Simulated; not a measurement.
Defect migration in LaCl3 (P6_3/m): Cl vacancy, charge state +1. These are PBE, PAW (plane waves to 420 eV) values and carry that method's errors.

Settings: 64 host sites, the relaxed PBE lattice, the Γ point alone, smearing 0.01 eV, spin-restricted, no image-charge correction. No zero-point or tunnelling terms. Spin-orbit coupling is left out. The charge state is imposed; whether it is stable for some Fermi level was not computed. Forms of the defect that were not tried may lie lower.

Barriers: single points on a 2×2×2 k-point mesh shifted by half a step along c at the bands' geometries.

The step: one Cl atom jumps into the vacancy from a nearby Cl site. Atoms about the jump, Cartesian Å from the middle of the jump, before and after:

| atom | x0 | y0 | z0 | x1 | y1 | z1 |
|---|---|---|---|---|---|---|
| Cl1 | -1.37 | -0.96 | 0.00 | 1.37 | 0.96 | 0.00 |
| La2 | -0.71 | 0.77 | 2.28 | -0.45 | 0.95 | 2.28 |
| La3 | -0.71 | 0.77 | -2.28 | -0.45 | 0.95 | -2.28 |
| Cl4 | 1.33 | -1.33 | -1.96 | 1.18 | -1.52 | -2.16 |
| Cl5 | 1.33 | -1.33 | 1.96 | 1.18 | -1.52 | 2.16 |
| Cl6 | -1.62 | 2.34 | 0.00 | -1.62 | 2.38 | 0.00 |
| La7 | 3.52 | -1.55 | 0.00 | 3.26 | -1.40 | 0.00 |

Q: Where do these atoms stand at the saddle point, and how high is it?

A: 
```tsv
atom	x	y	z
Cl1	0.16	-0.31	0.00
La2	-0.57	0.96	2.35
La3	-0.57	0.96	-2.35
Cl4	1.32	-1.61	-2.41
Cl5	1.32	-1.61	2.41
Cl6	-1.60	2.46	0.00
La7	3.25	-1.54	0.00
```
It lies 0.54 eV above the start and 0.54 eV above the end. The program found a first-order saddle point.
